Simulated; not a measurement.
Carrier properties of C (Imma)

Consider the following.

```
C
1.0
    0.01606     1.76588     1.74513
    1.76588     0.01606     1.74513
    1.78194     1.78194     0.00000
C
2
Cartesian
  0.00000   0.00000   0.00129
  0.89097   0.89097   0.87128
```

The numbers are results of PBE, rigid bands (plane waves, PAW, scalar-relativistic), not measurements. Condition of this run: biaxial stress in (110) of 22 GPa (compression positive) (the target of the relaxation). Cell: cell and atoms relaxed with PBEsol, then loaded as said.

```
Property                                                                                                                                                          Result
---------------------------------------------------------------------------------------------------------------------------------------  -------------------------------
band gap                                                                                                                                                         3.88 eV
electron conductivity mass (300 K, dilute)                                                                                               0.30 (x), 0.30 (y), 1.81 (z) mₑ
hole conductivity mass (300 K, dilute)                                                                                                   0.37 (x), 0.37 (y), 0.71 (z) mₑ
effective density of states N_c (300 K)                                                                                                                      2.0e19 cm⁻³
effective density of states N_v (300 K)                                                                                                                      7.3e18 cm⁻³
density-of-states mass, electrons                                                                                                                                0.87 mₑ
density-of-states mass, holes                                                                                                                                    0.44 mₑ
Seebeck coefficient, n-type 1e19 cm⁻³, 300 K                                                                                                                   -279 μV/K
Seebeck coefficient, p-type 1e19 cm⁻³, 300 K                                                                                                                    226 μV/K
best p-type power factor at 300 K for τ = 10 fs (best axis; densities from 1e16 to 1e21 cm⁻³ tried, whether or not they can be reached)     10.6 μW/(cm·K²) at 3e20 cm⁻³
```

Rigid bands; masses and Seebeck coefficients take one relaxation time τ for all states and one kind of carrier; polarons and phonon drag are left out. Spin-orbit coupling is left out. Geometry: cell and atoms relaxed with PBEsol.
